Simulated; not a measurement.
Given:

A slab with vacuum along the third vector:

```xyz
23
Lattice="4.3800 0.0000 0.0000 -2.1900 4.8970 0.0000 0.0000 0.0000 27.0000" Properties=species:S:1:pos:R:3 pbc="T T T"
Si     0.3674     2.7038     8.4247
C      0.9651     4.3807     8.6192
Si     2.1274     0.9791     9.1053
C     -1.1205     2.4220     9.5414
Si     2.1765     3.9486     9.9971
C      1.0565     0.4884    10.5853
Si    -0.0200     1.9569    11.0764
C      1.0931     3.4293    11.5269
Si     2.1738    -0.0109    12.0263
C      3.2537     1.4702    12.5250
Si     2.1691     2.9436    13.0068
C     -1.1094     4.4073    13.5000
Si    -0.0208     0.9740    13.9932
C      1.0638     2.4474    14.4750
Si    -0.0162     3.9285    14.9737
C      3.2831     0.4883    15.4731
Si     2.1700     1.9607    15.9236
C     -1.1335     3.4292    16.4147
Si    -0.0135    -0.0310    17.0029
C      1.0695     1.4956    17.4586
Si    -0.0626     2.9385    17.8947
C      0.9651     4.4339    18.3808
Si     2.5573     1.2139    18.5753
```

Model: 23-atom slab, C11Si12, 10.8 Å thick at the start, 7x5x1 mesh, Fermi-Dirac 0.025 eV, dipole correction, all atoms relaxed; start symmetry kept, larger cells not searched; no spin, no spin-orbit, no U.

Give the electron affinity (the ionisation potential less the bulk band gap) at the level PBE.

4.01 eV

What highest filled level below the top vacuum level does PBE give?

5.04 eV

Give the ionisation potential (bulk valence edge below the top vacuum level) at the level PBE.

5.38 eV

What gap of the slab on its k-mesh does PBE give?

0.83 eV
